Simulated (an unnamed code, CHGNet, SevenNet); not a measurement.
AuIn₂ (Fm-3m, No. 225, 3 atoms in the cell; start mp-22154): equilibrium lattice constant a by level of theory

No measured value is used here.

| level (code) | value (Å) |
|---|---|
| CHGNet-r²SCAN | 6.574 |
| SevenNet-0 | 6.690 |
| SevenNet-l3i5 | 6.694 |
| LDA (unnamed code) | (withheld) |
| PBE (unnamed code) | 6.689 |
| PBEsol (unnamed code) | (withheld) |
| r²SCAN (unnamed code) | 6.571 |

**Question.** Some entries are withheld; supply them.

**Answer.** 
- LDA (unnamed code), value (Å): 6.467
- PBEsol (unnamed code), value (Å): 6.540

Density-functional levels without +SOC have no spin–orbit coupling. CHGNet-r²SCAN, SevenNet-0, SevenNet-l3i5, LDA, PBE, PBEsol, r²SCAN: the relaxation could not lower the start's symmetry, so the cell can be a saddle point above a distorted one. Cutoffs differ between the levels. The unnamed code's density-functional and Hartree–Fock values are scalar-relativistic unless marked +SOC, with PAW data made under PBE.

Machine-learned potentials (CHGNet-r²SCAN, SevenNet-0, SevenNet-l3i5) are trained on DFT data: a solid inside that data is no test of them.

A start named mp-… is a Materials Project structure, which need not be a measured phase.
